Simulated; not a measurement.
**How far to go with the k-point mesh at a smearing width of 0.02 eV: FePt (P4mm, 2 atoms in the cell)**

```
CELL_PARAMETERS angstrom
      2.73360     0.00000     0.00000
      0.00000     2.73360     0.00000
      0.00000     0.00000     3.72855
ATOMIC_POSITIONS crystal
  Fe 0.00000 0.00000 0.01341
  Pt 0.50000 0.50000 0.50000
```
Moments meant for the start (each program seeds them in its own way; μB, in the order of the atoms Fe Pt): 3.0 0.0.

Method of the run: PBE (plane waves, PAW).

Base settings: basis.ecutwfc = 420 eV; kpoints.mp_grid.grid = 12 12 9; hamiltonian.xc = pbe; hamiltonian.pseudopotentials = {kind: paw} (the program's default PAW files); magnetization.spin_polarized = true; scf.occupations.method = gaussian; scf.occupations.width = 0.1 eV.

In this ladder: scf.occupations.width = 0.02 eV.

Only quantities that move along the ladder and can be compared are tabulated.

The count of work is k-points × plane waves × bands × iterations; it is no time. Core times come from one kind of shared machine, to one figure; runs under 30 s give none.

The starting cell has typed, rounded lattice constants, without a prior relaxation at this level. Its lattice was rescaled by up to half a per cent. One atom was moved a little off its site on purpose. The magnetic order is the one reached from the typed start; others were not searched systematically. The program's pressure includes its estimate of the finite-basis (Pulay) stress.

| kpoints.mp_grid.grid | free energy less the last step's (meV/atom) | pressure (GPa) | largest difference of a force vector from the last step's (eV/Å) | net moment (μB/atom) | count of work / last | core time / last (rough) |
|---|---|---|---|---|---|---|
| 4 4 3 | -21.70 | 1.59 | 0.054 | 1.667 | 0.0091 | – |
| 5 5 4 | 37.36 | 3.20 | 0.001 | 1.741 | 0.015 | – |
| 6 6 5 | -5.55 | 0.56 | 0.007 | 1.611 | 0.023 | – |
| 7 7 6 | 15.25 | 1.30 | 0.008 | 1.614 | 0.040 | – |
| 9 9 7 | 0.79 | 1.84 | 0.009 | 1.647 | 0.045 | – |
| 11 11 8 | 0.10 | 1.74 | 0.002 | 1.657 | 0.086 | – |
| 13 13 10 | -0.53 | 1.38 | 0.002 | 1.641 | 0.13 | – |
| 16 16 12 | -0.54 | 1.59 | 0.002 | 1.647 | 0.24 | 0.2 |
| 19 19 14 | 0.40 | 1.59 | 0.003 | 1.652 | 0.33 | 0.3 |
| 28 28 21 | 0.00 | 1.69 | 0.000 | 1.656 | 1.0 | 1 |

Coarsest kpoints.mp_grid.grid that holds the free energy within 1 meV/atom of the last step, with all finer ones: 9 9 7, at 0.045 of the last step's count of work; the step before is off by 15 meV/atom.

Coarsest kpoints.mp_grid.grid that holds the net moment within 0.02 μB/atom of the last step, with all finer ones: 9 9 7, at 0.045 of the last step's count of work; the step before is off by 0.041 μB/atom.

Coarsest kpoints.mp_grid.grid that holds the pressure within 1 GPa of the last step, with all finer ones: 7 7 6, at 0.040 of the last step's count of work; the step before is off by 1.1 GPa.

Keys are those of the program.
